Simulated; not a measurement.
A bare RuAl wire along [100], square section, 5 atoms a period (four Al and one Ru, so Al-rich and not the 1:1 composition of the bulk), relaxed period 2.689 Å, atoms relaxed at each strain.

```csv
strain,energy (meV a period),axial force (nN)
-0.015,+18.2,-1.46
+0.015,+16.9,+1.29
```

Method: PBE (plane waves to 420 eV, PAW). Mesh 1×1×20. No spin polarisation, so a magnetic state wasn't tested. One-dimensional cell, images about 11 Å apart. An idealised model, cut from the bulk lattice. Only distortions within the start's symmetry and period were free. Buckling under compression is shut out by symmetry and the short period. Energies are free energies at a Fermi–Dirac width of 0.05 eV, from the unstrained cell.

Largest distance between nuclei across the axis 4.3 Å.

Question: Work out the axial stiffness dF/dε in two ways, and what it means for a modulus.

Answer: From the forces: (+1.29 − (-1.46))/0.030 = 91.7 nN. From the energies: (E₊ + E₋)/(ε² c) = 0.0351 eV/(0.015² × 2.689 Å) = 58.01 eV/Å = 92.9 nN. The two agree to within 2 %. A modulus needs an area, which is a convention at this size: a disc as wide as the nuclei (4.3 Å) gives 631 GPa, one 2.5 Å wider 253 GPa.
